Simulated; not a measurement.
Consider a periodic stack without vacuum, cubic BaHfO3 (0 0 1) on zinc-blende GaAs (0 0 1) (film strained to the substrate, started from cuts of the bulks and a machine-learned relaxation; slabs As6Ga5 and Ba2Hf3O8, which can lie off the formulas): substrate slab As6Ga5, film Ba2Hf3O8, surface cells [[1, 0], [1, 1]] and [[0, 1], [-1, 0]], film strained by -3.4 and -3.4 %, outermost planes As/As and HfO2/HfO2 as cut, which need not be the usual terminations and can put a slab off its formula. Its start:

```yaml
crystal:
  lattice:
    - [4.06279, 0.00000, -0.01041]
    - [0.00000, 4.06279, -0.00803]
    - [1.28289, 0.96046, 28.45161]
  atoms:
    - { symbol: As, position: [0.94682, 0.45454, 0.15458] }
    - { symbol: As, position: [0.48323, 0.96681, 0.05168] }
    - { symbol: As, position: [0.88494, 0.41151, 0.35088] }
    - { symbol: As, position: [0.41598, 0.93524, 0.25352] }
    - { symbol: As, position: [0.83937, 0.36134, 0.55231] }
    - { symbol: As, position: [0.35771, 0.88716, 0.44951] }
    - { symbol: Ga, position: [0.93079, 0.94342, 0.20354] }
    - { symbol: Ga, position: [0.46113, 0.45601, 0.10194] }
    - { symbol: Ga, position: [0.87271, 0.90062, 0.40066] }
    - { symbol: Ga, position: [0.39942, 0.42433, 0.30219] }
    - { symbol: Ga, position: [0.35451, 0.37592, 0.50210] }
    - { symbol: Ba, position: [0.00137, 0.82040, 0.72503] }
    - { symbol: Hf, position: [0.52257, 0.33635, 0.65373] }
    - { symbol: O, position: [0.02263, 0.33647, 0.65194] }
    - { symbol: O, position: [0.52044, 0.83612, 0.65435] }
    - { symbol: O, position: [0.50077, 0.32018, 0.72648] }
    - { symbol: Ba, position: [0.95583, 0.78584, 0.87964] }
    - { symbol: Hf, position: [0.47818, 0.30319, 0.80236] }
    - { symbol: O, position: [0.97822, 0.30322, 0.80210] }
    - { symbol: O, position: [0.47781, 0.80313, 0.80261] }
    - { symbol: O, position: [0.45605, 0.28654, 0.87825] }
    - { symbol: Hf, position: [0.43603, 0.27011, 0.95099] }
    - { symbol: O, position: [0.93533, 0.27279, 0.95067] }
    - { symbol: O, position: [0.43359, 0.77037, 0.95259] }
```

The start was prepared with a machine-learned potential, and the result is one local minimum, with the in-plane cell held and forces under 0.04 eV/Å; the film can end far from its bulk form.

All values below come from PBE (plane waves to 420 eV, PAW). Scalar-relativistic, without spin–orbit coupling; the runs are not spin-polarised; PBE gaps are too small against experiment. Its k-point mesh 6×6×1, Fermi–Dirac width 0.05 eV.

Predict the relaxed interface.

The period along the interface normal is 28.88 Å. The heights between the nearest atoms of the two slabs at the two interfaces comes out as 2.99 and 2.99 Å and the As–Hf contacts across the interfaces within 1.22 times the sum of covalent radii is 2, mean 3.05 Å.
